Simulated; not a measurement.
# A short convergence ladder for CdF₂ (I4mm, 3 atoms in the cell)

```
CELL_PARAMETERS angstrom
      0.00000     2.68691     2.68691
      2.68691     0.00000     2.68691
      2.68691     2.68691     0.00000
ATOMIC_POSITIONS crystal
  Cd 0.00930 0.00930 0.99070
  F  0.25000 0.25000 0.25000
  F  0.75000 0.75000 0.75000
```

Base method: PBEsol, default PAW files made with PBE (plane waves).

Base settings: basis.ecutwfc = 420 eV; kpoints.mp_grid.grid = 8 8 8; hamiltonian.xc = pbesol; hamiltonian.pseudopotentials = {kind: paw} (the program's default PAW files); scf.occupations.method = fermi_dirac; scf.occupations.width = 0.02 eV.

**The width of Fermi-Dirac smearing**

The mesh stays at the base's, so the ladder's end is converged at best in this setting alone.

Only quantities that move along the ladder and can be compared are tabulated.

```tsv
scf.occupations.width	free energy less the last step's (meV/atom)	pressure (GPa)
1 eV	-94.52	3.96
0.5 eV	-4.25	0.98
0.2 eV	-0.01	0.76
0.1 eV	0.00	0.76
```

Widest scf.occupations.width that holds the pressure within 0.5 GPa of the last step, with all finer ones: 0.5 eV; the step before is off by 3.2 GPa.

Widest scf.occupations.width that holds the free energy within 5 meV/atom of the last step, with all finer ones: 0.5 eV; the step before is off by 95 meV/atom.

On the base run: the starting cell has typed, rounded lattice constants, without a prior relaxation at this level. Its lattice was rescaled by up to half a per cent. One atom was moved a little off its site on purpose. The program's pressure includes its estimate of the finite-basis (Pulay) stress.

Keys are those of the program.
